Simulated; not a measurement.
Input and output of a self-consistent single point for NbRu (P1, 2 atoms in the cell) (unnamed code).

Level of theory: PBEsol with spin-orbit coupling, PAW files made with PBE (plane waves; the unnamed code).

```xyz
2
Lattice="3.0535 0.0000 0.0000 0.0000 3.0535 0.0000 0.0000 0.0000 3.4250" Properties=species:S:1:pos:R:3 pbc="T T T"
Nb     0.0053     0.0181    -0.0095
Ru     1.5214     1.5086     1.7220
```

Reference input (self-consistent single point, DFT, PBEsol, plane waves, PAW files made with PBE): kpoints.mp_grid.grid = 8 8 7; hamiltonian.xc = pbesol; hamiltonian.pseudopotentials = {kind: paw} (an earlier, softer set of the program's PAW files); scf.occupations.method = fermi_dirac; scf.occupations.width = 0.0073 Ry. This run's input differs from it in these lines:

Unnamed-code input:
```diff
@@ -13,3 +13,6 @@
   xc: pbesol
-  pseudopotentials: { paw: { folder: ./paw }, kind: paw }
+  pseudopotentials: { paw: { folder: ./paw }, kind: paw_fr }
+magnetization:
+  noncollinear: true
+  spin_orbit: true
 scf:
```

Log, with long lists cut:

```
SCF iter   1: F=—  HF=-10317.203883 eV  |F-HF|=—  |Δ(HF+E_count)|=         —  Δρ=1.77e-1  dr2=1.36e1  dr2_m=0.00e0 (ungated)  ethr=3.10e-3  |M|=0.00e0 ∫|m|=0.00e0 μB  |m|>n=0.0e0 m-floor=0.0e0 τ_xc=0.0e0  β_m=0.30  ⟨swp⟩=7.1  Hψ=39864  notcnv=0
all-band conjugate gradients solve this SCF's bands
preconditioner: auto → none
   [... lines left out ...]
SCF iter   7: F=—  HF=-10314.919829 eV  |F-HF|=—  |Δ(HF+E_count)|=   8.31e-6  Δρ=1.86e-4  dr2=1.59e-5  dr2_m=0.00e0 (ungated)  ethr=1.90e-7  |M|=0.00e0 ∫|m|=0.00e0 μB  |m|>n=0.0e0 m-floor=0.0e0 τ_xc=0.0e0  β_m=0.70  ⟨swp⟩=2.0  Hψ=15156  notcnv=0  defer=17
SCF iter   8: F=-10314.919829 eV  HF=-10314.919829 eV  |F-HF|=4.09e-8  |Δ(HF+E_count)|=   6.83e-7  Δρ=1.66e-5  dr2=5.77e-8  dr2_m=0.00e0 (ungated)  ethr=3.45e-10  |M|=0.00e0 ∫|m|=0.00e0 μB  |m|>n=0.0e0 m-floor=0.0e0 τ_xc=0.0e0  ⟨swp⟩=3.6  Hψ=32620  notcnv=0
SCF 1 converged in 8 iterations: F = -10314.919829 eV  dr2 = 5.77e-8
Magnetization: |M| = 0.0000 μB,  M = (+0.0000, +0.0000, +0.0000) μB
Absolute magnetization: 0.0000 μB (∫|m|)
  site 0: m = (+0.0000, +0.0000, +0.0000) μB, |m| = 0.0000 μB  (R = 1.12 Å)
  site 1: m = (+0.0000, +0.0000, +0.0000) μB, |m| = 0.0000 μB  (R = 1.12 Å)
Free energy (F): -10314.919829 eV
Internal energy: -10314.847407 eV  (E = F + TS)
E sigma→0 (E₀):  -10314.883618 eV
Entropy (-TS):   -0.072422 eV (-36.211 meV/atom)
Fermi energy:    20.280418 eV
--- Forces (eV/Å), atoms counted from 1 ---
  atom   1  Nb    -0.03928724    -0.13281807     0.06848367
  atom   2  Ru     0.03926705     0.13275164    -0.06855900
--- Stress (GPa, compression-positive) ---
       -7.406998       0.009959      -0.007024
        0.009959      -7.466658      -0.024540
       -0.007024      -0.024539      -6.866772
  P = ⅓ Tr σ = -7.2468 GPa (-72.468 kbar)
  The stress holds the Pulay correction. Without it, at fixed plane waves, as pw.x and ABINIT print it: P = -7.3671 GPa
```

The run converged in 8 iterations. Against the reference run the pressure moves little (-7.34 to -7.25 GPa) and the largest force hardly changes (0.154 to 0.155 eV/Å).

The starting cell comes from a database of computed structures (which also holds hypothetical and non-ambient phases and stackings), without a prior relaxation at this level. Its atoms were displaced at random from the sites of space group no. 123. With a pressure of about -7 GPa the cell is away from its equilibrium volume at this level. The unnamed code's pressure includes its estimate of the finite-basis (Pulay) stress.

Cost on one core of a shared machine: roughly 70 s.
